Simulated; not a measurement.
## Variants of one calculation on Li3N (P6/mmm, 4 atoms in the cell)

```
Li3N
1.0
    3.52959     0.00000     0.00000
   -1.76480     3.05672     0.00000
    0.00000     0.00000     3.76907
Li N
3 1
Cartesian
  0.00000   0.00000   1.88453
  0.00000   2.03781   0.00000
  1.76480   1.01890   0.00000
  0.00000   0.00000   0.00000
```

Base run A: PBE0, PAW files made with PBE run with an electronic-structure code, self-consistent single point.

Its settings: basis.ecutwfc = 420 eV; kpoints.mp_grid.grid = 6 6 5; hamiltonian.xc = pbe0; hamiltonian.pseudopotentials = {kind: paw} (the program's default PAW files); scf.occupations.method = fixed.

The starting cell comes from a database of computed structures (which also holds hypothetical and non-ambient phases and stackings), without a prior relaxation at this level. Its lattice was rescaled by a random factor within 2.5 % of one. In the base run, with a pressure of about 4 GPa the cell is away from its equilibrium volume at this level. The program's pressure includes its estimate of the finite-basis (Pulay) stress. Another mesh or the band path of this cell gives a smaller gap, so this value is not converged in the mesh.

ΔF is the free energy per atom less that of run A. A dash stands where there is no value to compare (another energy zero or no entropy term, no result, no spin, no clean gap, or a mesh too coarse for one). Total energies depend on the potentials, the functional and any Hubbard or dispersion term, so they are compared only between runs that share all of them.

These are the values that this program gave, and no reference: the shifted mesh of run D lacks the full symmetry of this hexagonal crystal, which leaves small forces that the crystal's symmetry forbids.

```json
[
 {"run": "A", "change": "base", "ΔF (meV/atom)": "0.00", "pressure (GPa)": "3.64", "largest force (eV/Å)": "0.000", "gap on the mesh (eV)": "2.924", "k-points": "21"},
 {"run": "B", "change": "hamiltonian.xc: pbe0 → pbe [PBE]", "ΔF (meV/atom)": "–", "pressure (GPa)": "5.21", "largest force (eV/Å)": "0.000", "gap on the mesh (eV)": "1.298", "k-points": "21"},
 {"run": "C", "change": "hamiltonian.xc: pbe0 → hse06 [HSE06]", "ΔF (meV/atom)": "–", "pressure (GPa)": "3.60", "largest force (eV/Å)": "0.000", "gap on the mesh (eV)": "2.249", "k-points": "21"},
 {"run": "D", "change": "kpoints.mp_grid.grid: 6 6 5 → 4 4 4; kpoints.mp_grid.shift: default → 0.5 0.5 0.5", "ΔF (meV/atom)": "-0.58", "pressure (GPa)": "3.63", "largest force (eV/Å)": "0.006", "gap on the mesh (eV)": "3.837", "k-points": "12"},
 {"run": "E", "change": "scf.convergence.dr2_threshold: default (1e-07 eV) → 1e-08 eV", "ΔF (meV/atom)": "0.00", "pressure (GPa)": "3.64", "largest force (eV/Å)": "0.000", "gap on the mesh (eV)": "2.924", "k-points": "21"},
 {"run": "F", "change": "scf.mixing.algorithm: default (the program chose MSR1) → msr1", "ΔF (meV/atom)": "0.00", "pressure (GPa)": "3.64", "largest force (eV/Å)": "0.000", "gap on the mesh (eV)": "2.924", "k-points": "21"},
 {"run": "G", "change": "scf.mixing.algorithm: default (the program chose MSR1) → broyden; scf.mixing.beta: default → 1", "ΔF (meV/atom)": "0.00", "pressure (GPa)": "3.64", "largest force (eV/Å)": "0.000", "gap on the mesh (eV)": "2.924", "k-points": "21"},
 {"run": "H", "change": "scf.exx.singularity: default (already the same treatment here, so nothing changes) → wigner_seitz", "ΔF (meV/atom)": "0.00", "pressure (GPa)": "3.64", "largest force (eV/Å)": "0.000", "gap on the mesh (eV)": "2.924", "k-points": "21"}
]
```

Run D against A: The free energy stays essentially unchanged (within 1 meV/atom), the pressure hardly changes (3.64 to 3.63 GPa), the largest force goes from 0.000 to 0.006 eV/Å and the gap on the mesh goes from 2.924 to 3.837 eV. The larger gap is an artefact of sampling: the shifted mesh leaves out Γ, where run A has its lowest conduction level.

Run C against A: The pressure moves little (3.64 to 3.60 GPa) and the gap on the mesh goes from 2.924 to 2.249 eV.

Run B against A: The pressure goes from 3.64 to 5.21 GPa and the gap on the mesh goes from 2.924 to 1.298 eV.

Keys are those of the program.
